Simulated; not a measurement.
Consider LaLuO3 in the cubic perovskite structure (space group Pm-3m, No. 221; a = 4.1928 Å; a hypothetical phase, not in the database extracts checked).

Levels (PAW): PBEsol (420 eV, scalar-relativistic without spin-orbit coupling); PBEsol+SOC (420 eV, noncollinear with spin-orbit coupling).

The geometry is relaxed with PBEsol.

| Item | Value |
|---|---|
| PBEsol width of the top valence band | 1.33 eV |
| PBEsol pressure | -0.01 GPa |
| PBEsol electron mass | 0.80, 1.3 mₑ (at Γ) |
| PBEsol hole mass | 0.33, 3.2, 3.2 mₑ (at Γ; degenerate bands, along [100]) |

Task: How does going to PBEsol+SOC change the width of the top valence band, pressure, electron mass and hole mass?

Result: The width of the top valence band shrinks by 0.33 eV, from 1.33 eV to 1.00 eV; the pressure drops by 0.26 GPa (-0.01 GPa → -0.27 GPa); the electron mass (degenerate bands, along [100]) goes from 0.80, 1.3 mₑ (at Γ) to 0.81, 1.3 mₑ (at Γ); the hole mass goes from 0.33, 3.2, 3.2 mₑ (three degenerate bands at Γ, along [100]) to 1.2 mₑ (a single band at Γ, split off by spin-orbit coupling).

Single points use the geometry relaxed with PBEsol. The spin-orbit shifts are approximate. The levels and masses belong to the bands next to the band gap. Masses are band curvatures over ±0.01 Å⁻¹ around the edge. Stability against distortions was not tested. Many cubic perovskites are stable only at high temperature; tilts and polar distortions were not tested.
